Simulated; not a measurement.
Start from SnTe in the rock salt structure (space group Fm-3m, No. 225).

```
CELL_PARAMETERS angstrom
      0.00000     3.18483     3.18483
      3.18483     0.00000     3.18483
      3.18483     3.18483     0.00000
ATOMIC_POSITIONS crystal
  Te 0.00000 0.00000 0.00000
  Sn 0.50000 0.50000 0.50000
```

Cartesian axes are those of the cell as printed.

Computed with DFT with r2SCAN, PAW potentials and a 500 eV plane-wave cutoff, no spin-orbit coupling.

Before the change:

The pressure is 0.00 GPa and the shortest interatomic distance is 318.5 pm.

The change: the cell is compressed by 4.03 % along z with no lateral relaxation; the atoms relax in the strained cell.

Task: What does the calculation give for the pressure and energy relative to the base after the change?

Result: The pressure (mean of the normal stresses, compression positive) goes from zero to 2.22 GPa; the energy rises by 24 meV/atom.

Stability against distortions was not tested.
